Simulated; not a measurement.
BaO₂ (I4/mmm, No. 139)

The numbers are results of PBEsol+SOC (PAW), not measurements.

Settings: plane-wave cutoff 520 eV, 12×12×12 k mesh, Fermi–Dirac smearing 0.01 eV, PAW data made under PBE.

Cell (measured lattice):

```cif
data_Ba2O4
_chemical_formula_sum 'Ba2 O4'
_space_group_name_H-M_alt 'I4/mmm'
_space_group_IT_number 139
_space_group_name_Hall '-I 4 2'
_cell_length_a 3.81140
_cell_length_b 3.81140
_cell_length_c 6.82150
_cell_angle_alpha 90.000
_cell_angle_beta 90.000
_cell_angle_gamma 90.000
loop_
_atom_site_label
_atom_site_type_symbol
_atom_site_symmetry_multiplicity
_atom_site_Wyckoff_symbol
_atom_site_fract_x
_atom_site_fract_y
_atom_site_fract_z
_atom_site_occupancy
Ba1 Ba 2 a 0.00000 0.00000 0.00000 1
O1 O 4 e 0.00000 0.00000 0.39100 1
```
(The calculation used a cell of 3 atoms; values per cell refer to that cell.)

For BaO₂ (I4/mmm, No. 139), the band gap is 2.12 eV (direct). The Γ–Γ gap comes out as 4.43 eV.

Note: cell and atoms aren't relaxed at this level (pressure -2.6 GPa).

Static lattice: no zero-point or thermal effects.

The program is a quantum-chemistry and plane-wave code.
